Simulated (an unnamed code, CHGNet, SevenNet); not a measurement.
CdI2 (layered polytype with three I–Cd–I layers, 9 atoms, per cell along c; P3m1, No. 156; start mp-570437; another space group than a measured phase of this formula): properties by level of theory

```json
[
 {"level (code)": "CHGNet-r²SCAN (CHGNet)", "equilibrium lattice constant a (Å)": "4.287", "c axis length (Å)": "21.565"},
 {"level (code)": "SevenNet-l3i5 (SevenNet)", "equilibrium lattice constant a (Å)": "4.337", "c axis length (Å)": "23.240"},
 {"level (code)": "PBE (unnamed code)", "equilibrium lattice constant a (Å)": "4.330", "c axis length (Å)": "23.223"},
 {"level (code)": "PBEsol (unnamed code)", "equilibrium lattice constant a (Å)": "4.221", "c axis length (Å)": "20.913"},
 {"level (code)": "PBE-D3(BJ) (unnamed code)", "equilibrium lattice constant a (Å)": "4.242", "c axis length (Å)": "20.475"}
]
```

Caveats: the relaxation could not lower the start's symmetry, so the cell can be a saddle point above a distorted one (CHGNet-r²SCAN, SevenNet-l3i5, PBE, PBEsol, PBE-D3(BJ)). The unnamed code's density-functional and Hartree–Fock values are scalar-relativistic unless marked +SOC, with PAW data made under PBE.

Computed values are for the static lattice.

A start named mp-… is a Materials Project structure, which can be a computed phase never made.

The unnamed code is a first-principles code.
